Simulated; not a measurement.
Consider a periodic stack without vacuum, tetragonal ZrO2 (1 1 0) on monoclinic HfO2 (0 0 1) (film strained to the substrate, started from cuts of the bulks and a machine-learned relaxation; slabs Hf12O24 and Zr8O20, which can lie off the formulas): substrate slab Hf12O24, film Zr8O20, surface cells [[0, 1], [-1, 0]] and [[1, 0], [0, 1]], film strained by -1.3 and +0.8 %, outermost planes Hf/Hf and O/O as cut, which need not be the usual terminations and can put a slab off its formula. Its start:

```xyz
64
Lattice="5.2120 0.0000 0.0239 0.0000 5.1615 0.0731 2.3090 -0.8655 29.3807" Properties=species:S:1:pos:R:3 pbc="T T T"
Hf     2.3474     0.5147     3.1747
Hf     2.6135     3.3437     1.0156
Hf     4.9549     3.5451     3.6310
Hf     5.3640     1.0183     5.7747
O      0.8594     1.7787     3.8781
O      4.1936     2.6992     5.4562
O      3.5706     2.1976     2.7114
O      2.1008     1.4159     1.2656
O      3.8112     5.0778     4.6675
O      1.2503     4.5854     4.9184
O      1.2561     4.1679     2.3380
O      3.8391     4.5561     2.1442
Hf     2.3099     1.3976     8.4253
Hf     2.7626     3.9118     6.2869
Hf     4.9145     4.3214     8.9280
Hf     5.3315     1.8053    11.0692
O      0.8438     2.6056     9.2069
O      4.1934     3.5249    10.7861
O      3.4568     3.1125     8.1344
O      1.6180     2.1926     6.5594
O      3.7997     0.7085     9.8066
O      1.2538     0.2561    10.0783
O      1.2088     5.0083     7.5348
O      3.8795     0.3014     7.1912
Hf     2.2801     2.1796    13.7249
Hf     2.7176     4.6993    11.5810
Hf     4.8794     0.0521    14.1039
Hf     5.1597     2.3783    16.3398
O      6.0927     3.5261    14.6712
O      4.5997     4.3192    16.0898
O      3.4023     3.9458    13.4591
O      1.5377     3.0231    11.8964
O      3.7950     1.5719    14.9966
O      1.1650     1.1532    15.2005
O      1.1461     0.6429    12.6746
O      3.7988     1.1373    12.4221
Zr     2.3548     1.5126    19.2179
Zr     4.9645     3.6751    19.2785
O      3.2284    -0.3605    18.9559
O      5.9672     0.2428    18.6811
O      3.9006     2.2604    17.9821
O      6.4176     2.7378    17.9178
Zr     2.7199     3.7481    21.9176
Zr     5.3316     1.4143    21.9378
O      3.7845     2.3658    20.6478
O      6.3898     2.7872    20.6140
O      4.5368    -0.3750    21.1232
O      7.1051     0.3924    21.1873
Zr     2.3997     1.2565    24.6003
Zr     4.9923     3.7925    24.6554
O      3.2814    -0.3417    23.5320
O      5.8829     0.2648    23.5908
O      3.9781     2.3587    23.3303
O      6.5917     2.7360    23.2968
Zr     2.1470     3.4568    27.4571
Zr     4.7456     1.4834    27.3565
O      3.4955     2.6914    25.9828
O      6.1171     2.3088    25.9694
O      4.1051     0.2472    25.7037
O      6.7244    -0.4176    25.7449
O      3.2891     0.0169    27.8075
O      5.9090    -0.2187    27.8221
O      3.6668     2.6605    28.7472
O      6.1833     2.3181    28.7719
```

The start was prepared with a machine-learned potential, and the result is one local minimum, with the in-plane cell held and forces under 0.04 eV/Å; the film can end far from its bulk form.

These are PBE (plane waves to 420 eV, PAW) values and carry that method's errors. Scalar-relativistic, without spin–orbit coupling; the runs are not spin-polarised; PBE gaps are too small against experiment. Its k-point mesh 5×5×1, Fermi–Dirac width 0.05 eV.

Question: Predict the relaxed interface.

Answer: The interface area is 26.9 Å², the period comes out as 29.09 Å and the heights between the nearest atoms of the two slabs at the two interfaces is 1.61 and 1.68 Å. The Hf–Zr contacts across the interfaces within 1.22 times the sum of covalent radii is 6, mean 3.78 Å and the Hf–O contacts across the interfaces within 1.22 times the sum of covalent radii comes out as 4, mean 2.14 Å.
